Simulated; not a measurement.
Consider ZnS (space group R3m, No. 160).

```yaml
crystal:
  lattice:
    - [1.89188, 1.09228, 9.29991]
    - [-1.89188, 1.09228, 9.29991]
    - [0.00000, -2.18456, 9.29991]
  atoms:
    - { symbol: Zn, position: [0.00001, 0.00001, 0.00001] }
    - { symbol: Zn, position: [0.77770, 0.77770, 0.77770] }
    - { symbol: Zn, position: [0.55543, 0.55543, 0.55543] }
    - { symbol: S, position: [0.91674, 0.91674, 0.91674] }
    - { symbol: S, position: [0.47217, 0.47217, 0.47217] }
    - { symbol: S, position: [0.69460, 0.69460, 0.69460] }
```

The values are results of plane-wave PAW DFT at the PBEsol level (unnamed code 420 eV), no spin-orbit coupling, not measurements.

One change was made to it. Results:

The band gap rises by 0.02 eV, from 2.13 eV to 2.15 eV; the electron mass goes from 0.16 mₑ along c, 0.17 mₑ across (at Γ) to 0.16 mₑ along c, 0.18 mₑ across (at Γ); the lattice parameter a decreases by 0.005 Å, from 3.784 Å to 3.779 Å.

What was done to the base?
A. pressure 0.3 GPa
B. pressure 7.5 GPa
C. pressure 1.5 GPa

A, pressure 0.3 GPa. For comparison, the band gap in the other runs: pressure 1.5 GPa gives 2.21 eV; pressure 7.5 GPa gives 2.48 eV.

Load acts through the strain it causes; cell and atoms are relaxed under it. Masses are band curvatures over ±0.01 Å⁻¹ around the edge. No phonon test of stability was made. Competing high-pressure phases were not computed. This is not the structure that ZnS has at room temperature and ambient pressure.
